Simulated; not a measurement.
**Several settings converged on a (001) slab of Ag (cut from a parent of space group no. 225; 4 atoms in the cell)**

```xyz
4
Lattice="2.9065 0.0000 0.0000 -2.9065 2.9065 0.0000 0.0000 0.0000 20.1657" Properties=species:S:1:pos:R:3 pbc="T T T"
Ag     0.0000     0.0000     9.0552
Ag    -1.4533     1.4533     7.0000
Ag     0.0000     0.0000    13.1657
Ag    -1.4533     1.4533    11.1105
```

Base method: PBE (plane waves, PAW).

Base settings: basis.ecutwfc = 420 eV; kpoints.mp_grid.grid = 14 14 1; hamiltonian.xc = pbe; hamiltonian.pseudopotentials = {kind: paw} (the program's default PAW files); scf.occupations.method = fermi_dirac; scf.occupations.width = 0.1 eV.

The count of work is k-points × plane waves × bands × iterations; it is no time. Core times come from one kind of shared machine, to one figure; runs under 30 s give none.

**The plane-wave cutoff**

The mesh stays at the base's, so the ladder's end is converged at best in this setting alone.

Only quantities that move along the ladder and can be compared are tabulated.

```tsv
basis.ecutwfc	free energy less the last step's (meV/atom)	largest difference of a force vector from the last step's (eV/Å)	count of work / last
210 eV	7164.74	0.708	0.19
250 eV	1300.71	0.140	0.22
295 eV	143.57	0.021	0.24
355 eV	4.95	0.000	0.27
420 eV	2.03	0.000	0.35
505 eV	0.24	0.000	0.47
630 eV	0.07	0.000	0.64
840 eV	0.00	0.000	1.0
```

Coarsest basis.ecutwfc that holds the free energy within 0.5 meV/atom of the last step, with all finer ones: 505 eV; the step before is off by 2.0 meV/atom.

Coarsest basis.ecutwfc that holds the forces within 0.01 eV/Å of the last step, with all finer ones: 355 eV, at 0.27 of the last step's count of work; the step before is off by 0.021 eV/Å.

**The depth of the relaxed slab**

On a (001) slab of Ag (cut from a parent of space group no. 225; 2 atoms in the cell), and deeper slabs.

In this ladder: relax = atoms; relax.f_tol = 0.02 eV/Å.

Surface energy = (E_slab − N e_bulk)/2A, with e_bulk from the bulk crystal on its finest mesh (560 k-points); errors per atom of slab and bulk, whose meshes differ, grow with N.

The mesh stays at the base's, so the ladder's end is converged at best in this setting alone.

Only quantities that move along the ladder and can be compared are tabulated.

```csv
atoms,surface energy (J/m²),relaxation steps,core time / last (rough)
2,0.845,2,–
6,0.808,3,0.5
8,0.802,3,0.6
10,0.797,3,1
```

State of the surface energy at the end of the ladder: still drifting one way, by 0.010 J/m² over the last two steps, so the last step is no safe reference.

On the base run: the starting cell has typed, rounded lattice constants, without a prior relaxation at this level. The slab is cut from that crystal, and its faces are unrelaxed. Its lattice was rescaled by up to half a per cent.

Keys are those of the program.
